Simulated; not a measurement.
Starting structure for a constructed model of the (111) surface of germanium, (√3x√3)R30° Sb adatom at H3 (bottom of the slab: 3 H on 3 bottom sites).

```yaml
crystal:
  lattice:
    - [6.10940, 3.52727, 0.00000]
    - [-6.10940, 3.52727, 0.00000]
    - [0.00000, 0.00000, 30.00000]
  atoms:
    - { symbol: Ge, position: [0.00000, 0.00000, 0.32426] }
    - { symbol: Ge, position: [0.33333, 0.66667, 0.32426] }
    - { symbol: Ge, position: [0.66667, 0.33333, 0.32426] }
    - { symbol: Ge, position: [0.00000, 0.66667, 0.35197] }
    - { symbol: Ge, position: [0.33333, 0.33333, 0.35197] }
    - { symbol: Ge, position: [0.66667, 0.00000, 0.35197] }
    - { symbol: Ge, position: [0.00000, 0.66667, 0.43511] }
    - { symbol: Ge, position: [0.33333, 0.33333, 0.43511] }
    - { symbol: Ge, position: [0.66667, 0.00000, 0.43511] }
    - { symbol: Ge, position: [0.00000, 0.33333, 0.46283] }
    - { symbol: Ge, position: [0.33333, 0.00000, 0.46283] }
    - { symbol: Ge, position: [0.66667, 0.66667, 0.46283] }
    - { symbol: Ge, position: [0.00000, 0.33333, 0.54596] }
    - { symbol: Ge, position: [0.33333, 0.00000, 0.54596] }
    - { symbol: Ge, position: [0.66667, 0.66667, 0.54596] }
    - { symbol: Ge, position: [0.00000, 0.00000, 0.57368] }
    - { symbol: Ge, position: [0.33333, 0.66667, 0.57368] }
    - { symbol: Ge, position: [0.66667, 0.33333, 0.57368] }
    - { symbol: Ge, position: [0.00000, 0.00000, 0.65681] }
    - { symbol: Ge, position: [0.33333, 0.66667, 0.65681] }
    - { symbol: Ge, position: [0.66667, 0.33333, 0.65681] }
    - { symbol: Ge, position: [0.00000, 0.66667, 0.68453] }
    - { symbol: Ge, position: [0.33333, 0.33333, 0.68453] }
    - { symbol: Ge, position: [0.66667, 0.00000, 0.68453] }
    - { symbol: H, position: [0.00000, 0.00000, 0.27193] }
    - { symbol: H, position: [0.33333, 0.66667, 0.27193] }
    - { symbol: H, position: [0.66667, 0.33333, 0.27193] }
    - { symbol: Sb, position: [0.00000, 0.33333, 0.72807] }
```

The numbers are results of PBE (plane waves to 420 eV, PAW), not measurements.

Model: 28-atom slab, 13.7 Å thick at the start with caps and adatoms (thin: gaps and levels are the slab's own), 5x5x1 mesh, Fermi-Dirac 0.025 eV, dipole correction, 6 atoms held, the rest relaxed; symmetry of the start imposed; no spin (no spin-polarised run to compare, though such a face may carry moments), no spin-orbit, no U. Held atoms (counted from 1): 1, 2, 3, 4, 5, 6.

Q: Which atoms move most when this structure relaxes, how far, and what energy is gained?

A: the energy falls by 0.82 eV. It is one candidate, not shown to be the stable structure of the face. Moves over a fifth of the largest (Å, atoms counted from 1):

```tsv
atom	Δx	Δy	Δz
Sb28	0.00	0.00	0.68
Ge22	0.21	-0.12	0.07
Ge23	-0.21	-0.12	0.07
Ge24	0.00	0.25	0.07
```

Path of the relaxation:

```tsv
step	E − E_final (eV)	largest force component (eV/Å)
1	0.820	1.172
2	0.496	1.182
4	0.204	0.474
5	0.107	0.359
6	0.054	0.323
7	0.021	0.169
9	0.000	0.011
10	0.000	0.011
```
